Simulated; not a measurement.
Levels about the gap of amorphous Hf18O37Cu2 (57 atoms in a cell of 734 Å³, 8.89 g/cm³; zone centre alone, so wide bands show as single levels with stretches between that a denser mesh fills), at the geometry that PBE relaxed, where it gives 0.8 GPa on a denser mesh. The participation number counts the atoms over which a state spreads; weights are charges in smoothed Voronoi cells. The levels come from a single point, so bond lengths are those of that geometry. Method of the levels: PBE, scalar-relativistic without spin-orbit coupling. Sampling: the zone centre alone; Fermi-Dirac width 0.02 eV; no spin polarisation. At PBE the levels at the filled edge of the gap are localised (band-tail or defect states), and the nearest spread-out levels lie 3.8 eV apart at the zone centre.

Preparation: random packing, a CHGNet melt and quench, and a DFT relaxation. O atoms were pushed apart under 1.9 Å during the dynamics, to hinder bonds among them. The hot cell started wider than the set density and was brought back towards it in steps. It is the lowest in DFT energy of 2 quenches. It is a model cell: composition and starting density were chosen by hand, and all elements were melted together. No dispersion term was used. Its density started from a set value of 8.89 and ended at 8.89 g/cm³. The quench (nominally 450 K/ps over its main leg) was far faster than any real one, so the model tends to hold more defects than a real film. One small periodic cell is one sample of the glass; other quenches scatter about these values. The volume was held where the preparation left it and the shape relaxed, at a PBE pressure of 0.8 GPa. Stress components on the final sampling reach 0.9 GPa. On a 2×2×2 Γ-centred mesh force components of up to 0.15 eV/Å stay, since the relaxation ran on the zone centre alone.

```csv
"E - E(highest filled), eV",filling,participation number,largest on,weight Cu,weight Hf,weight O
-0.74,filled,1.5,"Cu, 3 neighbours",0.88,0.01,0.10
-0.69,filled,1.5,"Cu, 3 neighbours",0.86,0.02,0.12
-0.62,filled,1.8,"Cu, 3 neighbours",0.87,0.01,0.12
-0.55,filled,1.9,"Cu, 3 neighbours",0.84,0.02,0.14
-0.52,filled,1.6,"Cu, 3 neighbours",0.87,0.01,0.11
-0.18,filled,1.9,"Cu, 3 neighbours",0.74,0.05,0.21
0.00,filled,1.8,"Cu, 3 neighbours",0.76,0.03,0.21
1.92,empty,30.5,"Hf, 5 neighbours",0.07,0.45,0.48
2.26,empty,24.3,"Hf, 6 neighbours",0.01,0.56,0.43
2.42,empty,21.6,"Hf, 7 neighbours",0.02,0.60,0.38
2.53,empty,24.2,"Hf, 7 neighbours",0.01,0.60,0.39
2.65,empty,22.0,"Hf, 7 neighbours",0.02,0.59,0.38
2.80,empty,34.9,"Hf, 7 neighbours",0.05,0.52,0.42
2.89,empty,29.9,"Hf, 7 neighbours",0.02,0.60,0.38
```

Most localised among these is the filled level at -0.74 eV, on a Cu atom, which has 3 neighbours (O 1.90 Å, O 1.93 Å, O 2.23 Å).
